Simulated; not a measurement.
Terminations of the (111) surface of germanium, measured from the surface 'H on every dangling bond'. Atoms come from or go to: B: alpha boron, Br: ½ Br2(g), Cl: ½ Cl2(g), Ge: germanium, H: ½ H2(g), N: ½ N2(g), P: black phosphorus, Si: silicon. ΔE is the energy of forming the row's surface from that one (negative: more stable at these reservoirs); the vacuum level's shift is aligned on the shared bottom. No zero-point or thermal terms. These are constructed structures in small cells; real faces may alloy, dewet or reconstruct in larger ones, and not all known structures of the face are among them. Slabs of about 15 Å with all that they carry, Fermi-Dirac smearing of 0.025 eV. Bottom of the slabs: built like the top, H on every dangling bond, free. Relaxed from the named starts with such symmetry as they have, on meshes of like density; energies extrapolated to zero smearing; no spin-orbit coupling, no U. Spin-polarised runs, if any, are marked in brackets, and their order is one that fits the cell; the others ran without spin. Where a second, spin-polarised start was run, the lower counts. A dash marks a value that is undefined for that row (no clear gap, or no work function of a gapped slab) or was not read reliably on its mesh.

Computed with PBE (plane waves to 420 eV, PAW).

| surface | atoms added per 1x1 | ΔE per 1x1 (eV) | shift of the vacuum level (eV) | work function (eV) |
|---|---|---|---|---|
| NH2 on every dangling bond | +1 H, +1 N | -0.72 | -0.30 | – |
| Si on one of 4 atoms under the surface, Cl on every dangling bond | +1 Cl, -0.25 Ge, -1 H, +0.25 Si | -1.36 | 1.68 | – |
| B on one of 4 atoms under the surface, Cl on every dangling bond [spin start, no net moment] | +0.25 B, +1 Cl, -0.25 Ge, -1 H | … | 1.83 | – |
| Si on one of 4 surface atoms, Cl on every dangling bond | +1 Cl, -0.25 Ge, -1 H, +0.25 Si | … | 1.52 | – |
| Si on all surface atoms, H on every dangling bond | -1 Ge, +1 Si | -0.06 | -0.08 | – |
| P on one of 4 surface atoms (three bonds, no cap there), H on every dangling bond elsewhere | -0.25 Ge, -0.25 H, +0.25 P | 0.02 | 0.19 | – |
| Cl on every dangling bond | +1 Cl, -1 H | -1.39 | 1.67 | – |
| Si on one of 4 atoms of the third shell, H on every dangling bond | -0.25 Ge, +0.25 Si | 0.02 | -0.01 | – |
| one Cl, on a one-bond Ge at depth 0.0 Å [spin start, no net moment] | +0.25 Cl, -1 H | 0.09 | 1.01 | 5.53 |
| Si on the surface atoms and those under them, no caps | -2 Ge, -1 H, +2 Si | … | 0.18 | 4.56 |
| Br on every dangling bond | +1 Br, -1 H | … | 1.22 | – |

Fill in the missing entries.


- B on one of 4 atoms under the surface, Cl on every dangling bond [spin start, no net moment], ΔE per 1x1 (eV): -1.12
- Si on one of 4 surface atoms, Cl on every dangling bond, ΔE per 1x1 (eV): -1.46
- Si on the surface atoms and those under them, no caps, ΔE per 1x1 (eV): 1.09
- Br on every dangling bond, ΔE per 1x1 (eV): -1.10
